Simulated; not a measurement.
# rock-salt HfC (0 0 1) on alpha cristobalite (1 1 0) (film strained to the substrate, started from cuts of the bulks and a machine-learned relaxation; slabs Si14O32 and C20Hf20, which can lie off the formulas)

A periodic stack without vacuum, rock-salt HfC (0 0 1) on alpha cristobalite (1 1 0) (film strained to the substrate, started from cuts of the bulks and a machine-learned relaxation; slabs Si14O32 and C20Hf20, which can lie off the formulas): substrate slab Si14O32, film C20Hf20, surface cells [[0, 1], [-1, 0]] and [[-3, -1], [-1, -2]], film strained by -3.5 and -2.3 %, outermost planes O/O and CHf/CHf as cut, which need not be the usual terminations and can put a slab off its formula.

The start was prepared with a machine-learned potential, and the result is one local minimum, with the in-plane cell held and forces under 0.04 eV/Å; the film can end far from its bulk form.

Computed with PBE (plane waves to 420 eV, PAW). Spin–orbit coupling is left out; the runs are not spin-polarised; PBE gaps are too small against experiment. Its k-point mesh 4×4×1, Fermi–Dirac width 0.05 eV.

- interface area = 51.0 Å²
- period = 23.96 Å
- heights between the nearest atoms of the two slabs at the two interfaces = 1.04 and 1.66 Å
- Hf–O contacts across the interfaces within 1.22 times the sum of covalent radii = 9, mean 2.06 Å
- Hf–Si contacts across the interfaces within 1.22 times the sum of covalent radii = 7, mean 3.29 Å
- C–O contacts across the interfaces within 1.22 times the sum of covalent radii = 1, mean 1.53 Å

```yaml
crystal:
  lattice:
    - [7.18846, -0.00004, 0.09959]
    - [-0.00037, 7.09854, 0.08065]
    - [-0.25965, 1.46130, 23.97372]
  atoms:
    - { symbol: Si, position: [0.05601, 0.75471, 0.14967] }
    - { symbol: Si, position: [0.51738, 0.23980, 0.18015] }
    - { symbol: Si, position: [0.72291, 0.52259, 0.09371] }
    - { symbol: Si, position: [0.33431, 0.03548, 0.08709] }
    - { symbol: O, position: [0.53446, 0.00024, 0.05552] }
    - { symbol: O, position: [0.87513, 0.67756, 0.11583] }
    - { symbol: O, position: [0.64216, 0.40827, 0.14981] }
    - { symbol: O, position: [0.54180, 0.59810, 0.05555] }
    - { symbol: O, position: [0.36117, 0.14864, 0.14249] }
    - { symbol: O, position: [0.20812, 0.84333, 0.10330] }
    - { symbol: O, position: [0.20962, 0.17778, 0.04647] }
    - { symbol: O, position: [0.83889, 0.38951, 0.05325] }
    - { symbol: Si, position: [0.58344, 0.73132, 0.30805] }
    - { symbol: Si, position: [0.02535, 0.24015, 0.31814] }
    - { symbol: Si, position: [0.27737, 0.50527, 0.24472] }
    - { symbol: Si, position: [0.83153, 0.98533, 0.23297] }
    - { symbol: O, position: [0.98860, 0.92027, 0.18936] }
    - { symbol: O, position: [0.41731, 0.66127, 0.26850] }
    - { symbol: O, position: [0.13184, 0.43235, 0.29421] }
    - { symbol: O, position: [0.16208, 0.59095, 0.18987] }
    - { symbol: O, position: [0.90331, 0.15724, 0.26872] }
    - { symbol: O, position: [0.76817, 0.79969, 0.27269] }
    - { symbol: O, position: [0.64840, 0.06345, 0.20036] }
    - { symbol: O, position: [0.40503, 0.32460, 0.23155] }
    - { symbol: Si, position: [0.09171, 0.72416, 0.46117] }
    - { symbol: Si, position: [0.52229, 0.20128, 0.46668] }
    - { symbol: Si, position: [0.79100, 0.46488, 0.40059] }
    - { symbol: Si, position: [0.33105, 0.98008, 0.37685] }
    - { symbol: O, position: [0.50016, 0.90814, 0.33936] }
    - { symbol: O, position: [0.94280, 0.60194, 0.42796] }
    - { symbol: O, position: [0.65690, 0.38256, 0.45193] }
    - { symbol: O, position: [0.65447, 0.57012, 0.35457] }
    - { symbol: O, position: [0.41736, 0.14781, 0.41089] }
    - { symbol: O, position: [0.25209, 0.80519, 0.41809] }
    - { symbol: O, position: [0.16455, 0.06900, 0.33843] }
    - { symbol: O, position: [0.89819, 0.29457, 0.37131] }
    - { symbol: Si, position: [0.31780, 0.43046, 0.54492] }
    - { symbol: Si, position: [0.82908, 0.97031, 0.53139] }
    - { symbol: O, position: [0.99158, 0.89794, 0.48979] }
    - { symbol: O, position: [0.50858, 0.46798, 0.57649] }
    - { symbol: O, position: [0.16881, 0.38604, 0.60314] }
    - { symbol: O, position: [0.20069, 0.59475, 0.51102] }
    - { symbol: O, position: [0.90567, 0.14474, 0.56592] }
    - { symbol: O, position: [0.76410, 0.79814, 0.57514] }
    - { symbol: O, position: [0.64559, 0.02823, 0.49371] }
    - { symbol: O, position: [0.34952, 0.24810, 0.50933] }
    - { symbol: C, position: [0.33821, 0.97015, 0.76195] }
    - { symbol: C, position: [0.93912, 0.16630, 0.76583] }
    - { symbol: C, position: [0.13864, 0.56630, 0.76297] }
    - { symbol: C, position: [0.74016, 0.76710, 0.76586] }
    - { symbol: C, position: [0.53846, 0.36633, 0.76317] }
    - { symbol: C, position: [0.24363, 0.28764, 0.65730] }
    - { symbol: C, position: [0.84214, 0.48547, 0.66891] }
    - { symbol: C, position: [0.04488, 0.88860, 0.66758] }
    - { symbol: C, position: [0.63933, 0.08776, 0.66688] }
    - { symbol: C, position: [0.43641, 0.69163, 0.66932] }
    - { symbol: C, position: [0.33274, 0.91408, 0.95725] }
    - { symbol: C, position: [0.93091, 0.11608, 0.95757] }
    - { symbol: C, position: [0.13911, 0.52428, 0.95891] }
    - { symbol: C, position: [0.74276, 0.72341, 0.95892] }
    - { symbol: C, position: [0.53588, 0.31994, 0.95822] }
    - { symbol: C, position: [0.23814, 0.24370, 0.85955] }
    - { symbol: C, position: [0.83736, 0.44320, 0.86110] }
    - { symbol: C, position: [0.03831, 0.84203, 0.86292] }
    - { symbol: C, position: [0.63650, 0.04334, 0.86067] }
    - { symbol: C, position: [0.43898, 0.64313, 0.86016] }
    - { symbol: Hf, position: [0.23771, 0.26813, 0.76460] }
    - { symbol: Hf, position: [0.83862, 0.46621, 0.76328] }
    - { symbol: Hf, position: [0.03562, 0.87028, 0.76384] }
    - { symbol: Hf, position: [0.64220, 0.06864, 0.76250] }
    - { symbol: Hf, position: [0.44143, 0.66493, 0.76482] }
    - { symbol: Hf, position: [0.34226, 0.98360, 0.66941] }
    - { symbol: Hf, position: [0.93932, 0.18830, 0.64673] }
    - { symbol: Hf, position: [0.13801, 0.59456, 0.66802] }
    - { symbol: Hf, position: [0.74123, 0.78912, 0.65671] }
    - { symbol: Hf, position: [0.54933, 0.39501, 0.65860] }
    - { symbol: Hf, position: [0.23247, 0.21776, 0.96593] }
    - { symbol: Hf, position: [0.83999, 0.41581, 0.97131] }
    - { symbol: Hf, position: [0.03816, 0.81962, 0.95746] }
    - { symbol: Hf, position: [0.62736, 0.01702, 0.97653] }
    - { symbol: Hf, position: [0.44405, 0.61367, 0.97701] }
    - { symbol: Hf, position: [0.34137, 0.94205, 0.86359] }
    - { symbol: Hf, position: [0.93582, 0.14462, 0.86319] }
    - { symbol: Hf, position: [0.13913, 0.54096, 0.86349] }
    - { symbol: Hf, position: [0.73531, 0.74243, 0.86384] }
    - { symbol: Hf, position: [0.53841, 0.34224, 0.86463] }
```
